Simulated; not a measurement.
Consider CdSe in the wurtzite structure (space group P6_3mc, No. 186; a = 4.383 Å, c = 7.154 Å).

(Cell as relaxed with PBE.)

Levels (PAW): PBE (420 eV, no spin-orbit coupling); PBEsol (420 eV, no spin-orbit coupling).

Each level relaxes its own structure.

| quantity | PBE | PBEsol |
|---|---|---|
| volume per atom | 29.75 Å³ | … |
| lattice parameter a | 4.383 Å | … |
| lattice parameter c | 7.154 Å | … |
| band gap | 0.54 eV | … |
| gap character | direct at Γ | … |

Task: Predict the PBEsol column.

Result: 
- volume per atom, PBEsol: 28.13 Å³
- lattice parameter a, PBEsol: 4.302 Å
- lattice parameter c, PBEsol: 7.021 Å
- band gap, PBEsol: 0.54 eV
- gap character, PBEsol: direct at Γ

PBE's volume per atom lies 1.62 Å³ above PBEsol's (5.8 %); PBE's lattice parameter a lies 0.081 Å above PBEsol's (1.9 %); PBE's lattice parameter c lies 0.133 Å above PBEsol's (1.9 %); the two agree on the band gap and gap character. Neither level is exact; PBEsol is the comparison here, not a measurement.

No phonon test of stability was made.
